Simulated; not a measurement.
Results of PBE (plane waves, PAW) for Si2N2O (Cmc2₁, No. 36).

Numerical settings: plane-wave cutoff 500 eV, scalar-relativistic PAW data made under PBE.

Computed at the level's own relaxed cell.

Problem. What does this level give for the volume per atom?

Solution. 
- volume per atom: 12.18 Å³/atom

The computed numbers hold no vibrational or temperature effects.

Computing time: around 6 core-minutes (rough).
